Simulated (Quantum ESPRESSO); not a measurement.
## Parameter sweep on Bi₂TeO₆ (Cmce, 18 atoms in the cell)

```cif
data_Bi8O24Te4
_chemical_formula_sum 'Bi8 Te4 O24'
_space_group_name_H-M_alt 'Cmce'
_space_group_IT_number 64
_space_group_name_Hall '-C 2ac 2'
_cell_length_a 5.37221
_cell_length_b 16.61394
_cell_length_c 5.38315
_cell_angle_alpha 90.000
_cell_angle_beta 90.000
_cell_angle_gamma 90.000
loop_
_space_group_symop_operation_xyz
  'x, y, z'
  '-x, -y, -z'
  '-x+1/2, -y, z+1/2'
  'x+1/2, y, -z+1/2'
  'x, -y, -z'
  '-x, y, z'
  '-x+1/2, y, -z+1/2'
  'x+1/2, -y, z+1/2'
  'x+1/2, y+1/2, z'
  '-x+1/2, -y+1/2, -z'
  '-x, -y+1/2, z+1/2'
  'x, y+1/2, -z+1/2'
  'x+1/2, -y+1/2, -z'
  '-x+1/2, y+1/2, z'
  '-x, y+1/2, -z+1/2'
  'x, -y+1/2, z+1/2'
loop_
_atom_site_label
_atom_site_type_symbol
_atom_site_symmetry_multiplicity
_atom_site_Wyckoff_symbol
_atom_site_fract_x
_atom_site_fract_y
_atom_site_fract_z
_atom_site_occupancy
Bi1 Bi 8 f 0.00000 0.17257 0.48861 1
Te1 Te 4 a 0.00000 0.00000 0.00000 1
O1 O 8 f 0.00000 0.10958 0.07774 1
O2 O 8 e 0.25000 0.47185 0.25000 1
O3 O 8 e 0.25000 0.24894 0.25000 1
```
(The calculation used a cell of 18 atoms; values per cell refer to that cell.)

Base run A: LDA (PW92), PseudoDojo standard norm-conserving (LDA) pseudopotentials in Quantum ESPRESSO 7.5, self-consistent single point.

Its settings: ecutwfc = 85 Ry; occupations = smearing; smearing = gaussian; degauss = 0.00147 Ry; potentials = {Bi: Bi.upf, Te: Te.upf, O: O.upf}; K_POINTS = automatic 3 3 3 0 0 0; conv_thr = 1e-11 Ry; mixing_beta = 0.3.

The starting cell comes from a database of computed structures (which also holds hypothetical and non-ambient phases and stackings), without a prior relaxation at this level. Spin-orbit coupling is off. In the base run, with a pressure of about -4 GPa the cell is away from its equilibrium volume at this level.

Runs:
- B: ecutwfc: 85 Ry → 55 Ry; pseudopotentials: {Bi: Bi.upf, Te: Te.upf, O: O.upf} → {Bi: Bi_pbe_v1.uspp.F.UPF, Te: Te_pbe_v1.uspp.F.UPF, O: O.pbe-n-kjpaw_psl.0.1.UPF}; ecutrho: default → 440 Ry; input_dft: default → pbesol [PBEsol]
- C: ecutwfc: 85 Ry → 55 Ry; pseudopotentials: {Bi: Bi.upf, Te: Te.upf, O: O.upf} → {Bi: Bi_pbe_v1.uspp.F.UPF, Te: Te_pbe_v1.uspp.F.UPF, O: O.pbe-n-kjpaw_psl.0.1.UPF}; ecutrho: default → 440 Ry; input_dft: default → blyp [BLYP]
- D: ecutwfc: 85 Ry → 55 Ry; pseudopotentials: {Bi: Bi.upf, Te: Te.upf, O: O.upf} → {Bi: Bi_pbe_v1.uspp.F.UPF, Te: Te_pbe_v1.uspp.F.UPF, O: O.pbe-n-kjpaw_psl.0.1.UPF}; ecutrho: default → 440 Ry; input_dft: default → wc [Wu-Cohen GGA]

| run | pressure (GPa) | largest force (eV/Å) | gap on the mesh (eV) | valence electrons |
|---|---|---|---|---|
| A | -3.72 | 0.158 | 1.636 | 164 |
| B | 7.90 | 2.225 | 1.567 | 144 |
| C | 19.05 | 2.483 | 1.628 | 144 |
| D | 8.08 | 2.254 | 1.567 | 144 |

Runs B to D change the potentials along with the functional: their Te potential keeps the 4d electrons in the core, hence 144 valence electrons instead of 164. The jumps in force and pressure against A therefore can't be put down to the functional. B, C and D share their potentials, so among them only the functional differs.

Run B against A: The pressure goes from -3.72 to 7.90 GPa, the largest force goes from 0.158 to 2.225 eV/Å and the gap on the mesh goes from 1.636 to 1.567 eV.

Run D against A: The pressure goes from -3.72 to 8.08 GPa, the largest force goes from 0.158 to 2.254 eV/Å and the gap on the mesh goes from 1.636 to 1.567 eV.

Run C against A: The pressure goes from -3.72 to 19.05 GPa, the largest force goes from 0.158 to 2.483 eV/Å and the gap on the mesh hardly changes (1.636 to 1.628 eV).

Left out of this page: 3 runs of the series held back from this collection.
